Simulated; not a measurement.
Base system: SiO₂ in the β-quartz structure, the high-temperature form of quartz (space group P6_222, No. 180; a = 5.105 Å, c = 5.585 Å).

(Cell as relaxed with PBE.)

Levels (PAW): PBE (420 eV, spin-orbit coupling left out); r2SCAN (500 eV, no SOC).

Each level relaxes its own structure.

```json
[
 {"base": "volume per atom", "PBE": "14.01 Å³", "r2SCAN": "13.65 Å³"},
 {"base": "lattice parameter a", "PBE": "5.105 Å", "r2SCAN": "5.059 Å"},
 {"base": "band gap", "PBE": "5.55 eV", "r2SCAN": "6.30 eV"}
]
```

One thing is altered: cell and atoms relaxed at a pressure of 22.5 GPa.

```tsv
quantity	PBE	r2SCAN
band gap	5.79 eV	6.42 eV
gap character	direct at Γ	indirect, k = (0, 0, 1/3) in the run's primitive reciprocal basis → Γ
volume per atom	12.05 Å³	11.86 Å³
c/a ratio	1.178	1.174
```

PBE's band gap lies 0.637 eV below r2SCAN's; they disagree on the gap character; PBE's volume per atom lies 0.19 Å³ above r2SCAN's (1.6 %); PBE's c/a ratio lies 0.004 above r2SCAN's. Neither level is exact; r2SCAN is the comparison here, not a measurement.

Load acts through the strain it causes; cell and atoms are relaxed under it, but stay in P6_222. The tetrahedra therefore can't tilt towards α-quartz, which is how real quartz takes up much of its compression, so these volumes aren't those of quartz under pressure. Whether these cells are dynamically stable was not tested. No other phases were tried under pressure.
